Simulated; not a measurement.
## Pressure series in As

Take As in the A7 type structure (space group R-3m, No. 166; a = 3.745 Å, c = 9.754 Å (hexagonal axes); layered) as the base.

Cell and atoms are relaxed at each pressure.

The values are results of PBEsol-D3(BJ) (PAW; 420 eV plane waves; scalar-relativistic without spin-orbit coupling), not measurements.

Notes on the quantities. enthalpy: H = E + PV relative to the base's energy.

```
change               density       enthalpy  shortest interatomic distance  c/a ratio
----------------  ----------  -------------  -----------------------------  ---------
base              6.30 g/cm³              –                        2.517 Å      2.604
pressure −2 GPa   6.08 g/cm³  -0.25 eV/atom                        2.527 Å      2.645
pressure −1 GPa   6.20 g/cm³  -0.12 eV/atom                        2.523 Å      2.621
pressure 0.3 GPa  6.33 g/cm³  +0.04 eV/atom                        2.516 Å      2.600
pressure 0.7 GPa  6.37 g/cm³  +0.09 eV/atom                        2.514 Å        ___
pressure 1.5 GPa  6.44 g/cm³  +0.18 eV/atom                        2.511 Å        ___
pressure 3 GPa    6.57 g/cm³  +0.36 eV/atom                        2.505 Å      2.563
pressure 5 GPa    6.72 g/cm³  +0.60 eV/atom                        2.497 Å        ___
pressure 7.5 GPa  6.90 g/cm³  +0.88 eV/atom                        2.489 Å      2.522
pressure 10 GPa   7.07 g/cm³  +1.16 eV/atom                        2.482 Å      2.508
```

Q: Fill in the withheld entries from the trend.

A: 
- pressure 0.7 GPa, c/a ratio: 2.593
- pressure 1.5 GPa, c/a ratio: 2.581
- pressure 5 GPa, c/a ratio: 2.542

Load acts through the strain it causes; cell and atoms are relaxed under it. Whether these cells are dynamically stable was not tested. Competing high-pressure phases were not computed.
